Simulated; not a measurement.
Starting structure for a constructed model of the (110) surface of bcc Mo, a layer of Co in place of the third plane (bottom of the slab: a bare face, its two planes held).

```
CELL_PARAMETERS angstrom
      2.73735     0.00000     0.00000
     -0.91245     2.58080     0.00000
      0.00000     0.00000    27.00000
ATOMIC_POSITIONS crystal
  Mo 0.50000 0.50000 0.29927
  Mo 0.00000 0.00000 0.38205
  Mo 0.50000 0.50000 0.46483
  Co 0.00000 0.00000 0.54139
  Mo 0.50000 0.50000 0.61795
  Mo 0.00000 0.00000 0.70073
```

Level of theory: PBE (plane waves to 420 eV, PAW).

Model: 6-atom slab, 10.8 Å thick at the start with caps and adatoms (thin: gaps and levels are the slab's own), 14x14x1 mesh, Fermi-Dirac 0.1 eV, dipole correction, 2 atoms held, the rest relaxed; symmetry of the start imposed; spin-polarised, no spin-orbit, no U. Held atoms (counted from 1): 1, 2.

Problem. Which atoms move most when this structure relaxes, how far, and what energy is gained?

Solution. the energy falls by 0.11 eV. In PBE it is, or lies within 0.01 eV a 1x1 cell of, the lowest of the 2 structures of its composition computed so far; larger cells were not tried. Moves over a fifth of the largest (Å, atoms counted from 1):

```
atom    Δx    Δy     Δz
----  ----  ----  -----
Mo6   0.00  0.00  -0.37
Mo5   0.00  0.00  -0.25
Co4   0.00  0.00  -0.14
```

Path of the relaxation:

```tsv
step	E − E_final (eV)	largest force component (eV/Å)
1	0.112	0.753
2	0.053	0.596
3	0.009	0.337
4	0.000	0.034
5	0.000	0.032
6	0.000	0.004
```
